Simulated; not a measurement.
## How the band gap of YOBr (P4/nmm, No. 129, 6 atoms in the cell; start mp-768906) moves with the method

No measured value is used here.

```csv
level (code),value (eV)
LDA,4.16
PBEsol,4.27
PBEsol+SOC,4.16 (direct)
r²SCAN,[?]
r²SCAN+SOC,4.85 (direct)
HSE06,5.64
HSE06+SOC,[?]
PBE0,6.36
r²SCAN0,[?]
```

### Question
What belongs in the gaps?

### Answer

- r²SCAN, value (eV): 4.96
- HSE06+SOC, value (eV): 5.52 (direct)
- r²SCAN0, value (eV): 6.71

Computed values are for a static lattice. Spin–orbit coupling is included only where a level's name says +SOC; with heavier elements it mostly lowers gaps and can invert bands.  Values are at the PBE-D3(BJ) cell. Cutoffs and k meshes differ between the levels. The program's density-functional and Hartree–Fock values are scalar-relativistic unless marked +SOC, with PAW data made under PBE.

A start named mp-… is a Materials Project structure, which need not be a measured phase.
